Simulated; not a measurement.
A 109-atom cell of Cl interstitial in fcc Al, charge 0, off equilibrium (a step of a relaxation). The numbers are results of PBE, PAW (plane waves to 420 eV), not measurements. 4×4×4 shifted k-points, no spin polarisation. The relaxation began from host sites. No random moves were made, so the site's symmetry is held. Other starts of this defect can end lower.

```
109
Lattice="12.126 0.000 0.000 0.000 12.126 0.000 0.000 0.000 12.126" Properties=species:S:1:pos:R:3 pbc="T T T"
Al     0.000     0.000     0.000
Al     0.000     2.021     2.021
Al     2.021     0.000     2.021
Al     2.021     2.021     0.000
Al     0.000     0.000     4.042
Al     0.000     2.021     6.063
Al     2.021     0.000     6.063
Al     2.021     2.021     4.042
Al     0.000     0.000     8.084
Al     0.000     2.021    10.105
Al     2.021     0.000    10.105
Al     2.021     2.021     8.084
Al     0.000     4.042     0.000
Al     0.000     6.063     2.021
Al     2.021     4.042     2.021
Al     2.021     6.063     0.000
Al     0.000     4.042     4.042
Al     0.000     6.063     6.063
Al     2.021     4.042     6.063
Al     2.021     6.063     4.042
Al     0.000     4.042     8.084
Al     0.000     6.063    10.105
Al     2.021     4.042    10.105
Al     2.021     6.063     8.084
Al     0.000     8.084     0.000
Al     0.000    10.105     2.021
Al     2.021     8.084     2.021
Al     2.021    10.105     0.000
Al     0.000     8.084     4.042
Al     0.000    10.105     6.063
Al     2.021     8.084     6.063
Al     2.021    10.105     4.042
Al     0.000     8.084     8.084
Al     0.000    10.105    10.105
Al     2.021     8.084    10.105
Al     2.021    10.105     8.084
Al     4.042     0.000     0.000
Al     4.042     2.021     2.021
Al     6.063     0.000     2.021
Al     6.063     2.021     0.000
Al     4.042     0.000     4.042
Al     4.042     2.021     6.063
Al     6.063     0.000     6.063
Al     6.063     2.021     4.042
Al     4.042     0.000     8.084
Al     4.042     2.021    10.105
Al     6.063     0.000    10.105
Al     6.063     2.021     8.084
Al     4.042     4.042     0.000
Al     4.042     6.063     2.021
Al     6.063     4.042     2.021
Al     6.063     6.063     0.000
Al     4.042     4.042     4.042
Al     4.042     6.063     6.063
Al     6.063     4.042     6.063
Al     6.063     6.063     4.042
Al     4.042     4.042     8.084
Al     4.042     6.063    10.105
Al     6.063     4.042    10.105
Al     6.063     6.063     8.084
Al     4.042     8.084     0.000
Al     4.042    10.105     2.021
Al     6.063     8.084     2.021
Al     6.063    10.105     0.000
Al     4.042     8.084     4.042
Al     4.042    10.105     6.063
Al     6.063     8.084     6.063
Al     6.063    10.105     4.042
Al     4.042     8.084     8.084
Al     4.042    10.105    10.105
Al     6.063     8.084    10.105
Al     6.063    10.105     8.084
Al     8.084     0.000     0.000
Al     8.084     2.021     2.021
Al    10.105     0.000     2.021
Al    10.105     2.021     0.000
Al     8.084     0.000     4.042
Al     8.084     2.021     6.063
Al    10.105     0.000     6.063
Al    10.105     2.021     4.042
Al     8.084     0.000     8.084
Al     8.084     2.021    10.105
Al    10.105     0.000    10.105
Al    10.105     2.021     8.084
Al     8.084     4.042     0.000
Al     8.084     6.063     2.021
Al    10.105     4.042     2.021
Al    10.105     6.063     0.000
Al     8.084     4.042     4.042
Al     8.084     6.063     6.063
Al    10.105     4.042     6.063
Al    10.105     6.063     4.042
Al     8.084     4.042     8.084
Al     8.084     6.063    10.105
Al    10.105     4.042    10.105
Al    10.105     6.063     8.084
Al     8.084     8.084     0.000
Al     8.084    10.105     2.021
Al    10.105     8.084     2.021
Al    10.105    10.105     0.000
Al     8.084     8.084     4.042
Al     8.084    10.105     6.063
Al    10.105     8.084     6.063
Al    10.105    10.105     4.042
Al     8.084     8.084     8.084
Al     8.084    10.105    10.105
Al    10.105     8.084    10.105
Al    10.105    10.105     8.084
Cl     1.010     1.010     3.031
```

Which atoms (counted from 1) feel the largest forces, and how much energy is released by the end of this relaxation?


| atom | Fx | Fy | Fz | size (eV/Å) |
|---|---|---|---|---|
| Al2 | -9.20 | 9.20 | -9.20 | 15.94 |
| Al3 | 9.20 | -9.20 | -9.20 | 15.94 |
| Al8 | 9.20 | 9.20 | 9.20 | 15.94 |
| Al5 | -9.20 | -9.20 | 9.20 | 15.94 |
Relaxation lowers the energy by 12.09 eV.
